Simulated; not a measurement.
The parent structure is TiAl (space group P4/mmm, No. 123; a = 2.797 Å, c = 4.032 Å).

Perturbation: Na takes the place of Al on all its sites, then cell and atoms are relaxed.

Levels (PAW): PBEsol (420 eV, no spin-orbit coupling); r2SCAN (500 eV, without spin-orbit coupling).

The geometry is relaxed with PBEsol.

```
Item               Value
---------------  -------
PBEsol pressure  0.0 GPa
```

Problem. How does going to r2SCAN change the pressure?

Solution. The pressure goes from zero to 1.2 GPa.

The other levels were not relaxed again; they use the same geometry. A substituted structure can be a hypothetical phase: it was relaxed in the symmetry of its start and not tested for stability. Run without spin polarisation: NaTi and TiAl.
